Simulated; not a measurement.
## ZnSnO3 under a change: strain tensor (xx, yy, zz, yz, xz, xy) = (+0.10, −0.30, +0.16, −0.20, −0.82, −0.08) %

Take ZnSnO₃ (space group R3c, No. 161) as the base.

```
ZnSnO3
1.0
    2.67093     1.54206     4.73637
   -2.67093     1.54206     4.73637
    0.00000    -3.08412     4.73637
Zn Sn O
2 2 6
Direct
  0.29384   0.29384   0.29384
  0.79384   0.79384   0.79384
  0.01219   0.01219   0.01219
  0.51219   0.51219   0.51219
  0.72364   0.11706   0.40357
  0.40357   0.72364   0.11706
  0.11706   0.40357   0.72364
  0.90357   0.61706   0.22364
  0.22364   0.90357   0.61706
  0.61706   0.22364   0.90357
```

Cartesian axes are those of the cell as printed.

It is then changed as follows: strain tensor (xx, yy, zz, yz, xz, xy) = (+0.10, −0.30, +0.16, −0.20, −0.82, −0.08) %, atoms relaxed at fixed cell.

All numbers come from plane-wave PAW DFT at the PBE level (unnamed code 420 eV), scalar-relativistic without spin-orbit coupling, earlier PAW set. Settings: 8×8×8 k-points, 0.05 eV Fermi–Dirac smearing.

```tsv
quantity	base	changed	shift
volume per atom	11.70 Å³	11.70 Å³	-0.006 Å³
energy relative to the base (free energy F)	0 meV/atom	+0.7 meV/atom	+0.7 meV/atom
pressure (mean of the normal stresses, compression positive)	0.01 GPa	0.16 GPa	+0.155 GPa
band gap	1.10 eV	1.09 eV	-0.01 eV
gap character	direct at Γ	direct at Γ	–
valence-band top at Γ (three highest levels, from the VBM)	0.00, 0.00, -0.50 eV	0.00, -0.01, -0.49 eV	–
largest internal atomic displacement	–	0.015 Å	–
stress (xx, yy, zz, yz, xz, xy; compression positive)	–	(0.00, 0.60, -0.11, 0.23, 1.04, 0.15) GPa	–
```

Final structure:

```
CELL_PARAMETERS angstrom
      2.63376     1.52582     4.71909
     -2.71343     1.53010     4.76263
     -0.03613    -3.08434     4.75011
ATOMIC_POSITIONS crystal
  Zn 0.29505 0.29171 0.29513
  Zn 0.79684 0.79389 0.79112
  Sn 0.01194 0.01188 0.01252
  Sn 0.51180 0.51228 0.51226
  O  0.72202 0.11901 0.40220
  O  0.40502 0.72522 0.11589
  O  0.11605 0.40353 0.72369
  O  0.90452 0.61688 0.22478
  O  0.22174 0.90177 0.61851
  O  0.61559 0.22441 0.90448
```

Cost of the whole job for the changed cell (relaxation, final SCF and bands): very roughly 13 core-minutes.

Whether these cells are dynamically stable was not tested. Labels are those of the standard path for the cell's own space group.
